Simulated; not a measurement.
The reference is YN in the rock salt structure (space group Fm-3m, No. 225; a = 4.8561 Å). Axes: x, y, z lie along the cube axes.

All numbers come from PBEsol (PAW, no spin-orbit coupling).

Strains are applied to the cell and any free atomic positions relax; under stress the whole cell relaxes.

One change was made to it. Results:

| quantity | base | after |
|---|---|---|
| energy relative to the base (free energy F) | 0 meV/atom | +20 meV/atom |
| band gap | 0.08 eV | zero |

Question: Which change produced these results?
A) uniaxial strain ε_xx = +3.26 %
B) tensor shear ε_yz = −2.96 %
C) uniaxial strain ε_yy = −4.08 %
D) uniaxial stress, 2 GPa compression along z

Answer: B, tensor shear ε_yz = −2.96 %. For comparison, the energy relative to the base in the other runs: uniaxial strain ε_xx = +3.26 % gives +14 meV/atom; uniaxial stress, 2 GPa compression along z gives +0.5 meV/atom; uniaxial strain ε_yy = −4.08 % gives +31 meV/atom.

The mesh was chosen for an insulator and is coarse for the gapless case. Beyond what the load breaks, stability against distortions was not tested. The base started in Pnma and relaxed to Fm-3m at this level. All final runs are without spin polarisation. Gaps under 0.05 eV, about the width of the smearing, are given as zero. The zero or small gap of YN can change with the level of theory.
